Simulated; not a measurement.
AlCl3 (C2/m, No. 12), treated with RPBE (PAW).

Settings: plane-wave cutoff 520 eV, scalar-relativistic PAW data made under PBE.

Computed at the level's own relaxed cell.

### Question
Give the computed equilibrium volume per atom and bulk modulus.

### Answer

equilibrium volume per atom: 29.40 Å³/atom
bulk modulus: 1.96 GPa

Note: for a layered or molecular solid the relaxed cell lies over 5 % above the published volume, where the minimum can be shallow; the cell comes from a level without a dispersion term, which matters for the spacing of layers, chains or molecules; the volume lies 33 % above that of the published cell; the bulk modulus comes from volumes at which shape and atoms were relaxed.

Static lattice: no zero-point or thermal effects.
